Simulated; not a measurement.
**A 2x2 cell of the 1x1 (100) surface of rock-salt TiN (cut with top plane N + Ti), relaxed from a rattled start**

All values below come from PBE (plane waves to 420 eV, PAW).

Set-up: 32 atoms, 6.5 Å thick at the start (thin: gaps and levels are the slab's own); mesh 5x5x1; 0.1 eV smearing; dipole correction on; 16 atoms held, the rest relaxed; no spin, no spin-orbit, no U.

| Quantity | Result |
|---|---|
| work function of the top face | 2.82 eV |
| energy released by relaxation | 0.51 eV |
| energy gained against the symmetric clean supercell | 0.000 eV |
| cost | very roughly 7 core-minutes |
